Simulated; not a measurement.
Base system: MoS$_{2}$ in the 3R-MoS2 type structure (space group R3m, No. 160; a = 3.175 Å, c = 18.586 Å (hexagonal axes); layered, stacked along the Cartesian z axis).

The values are results of r2SCAN+rVV10, PAW, 500 eV (no spin-orbit coupling), earlier PAW set, not measurements.

For the base:

The hole mass comes out as 0.85 mₑ along k, 0.69 mₑ across (at T) and the pressure is 0.00 GPa. The gap character is indirect, T → k = (0.167, -1/2, -0.167) in the run's primitive reciprocal basis.

Modification: an isotropic linear strain of −0.45 %; the atoms relax in the strained cell.

**Question.** What happens to the hole mass?

**Answer.** The hole mass becomes 0.83 mₑ along k, 0.70 mₑ across (at T) (base: 0.85 mₑ along k, 0.69 mₑ across (at T)).

**Question.** How does this affect the pressure?

**Answer.** The pressure (mean of the normal stresses, compression positive) goes from zero to 1.06 GPa.

**Question.** What happens to the energy relative to the base?

**Answer.** The energy rises by 0.8 meV/atom.

**Question.** What happens to the gap character?

**Answer.** The gap character goes from indirect, T → k = (0.167, -1/2, -0.167) in the run's primitive reciprocal basis to indirect, T → Γ–S₀ (56 % along).

**Question.** Estimate the effect on the largest internal atomic displacement.

**Answer.** The largest internal atomic displacement is 0.011 Å.

Masses are band curvatures over ±0.01 Å⁻¹ around the edge. Along k means along the line from Γ to the band edge. No phonon test of stability was made.
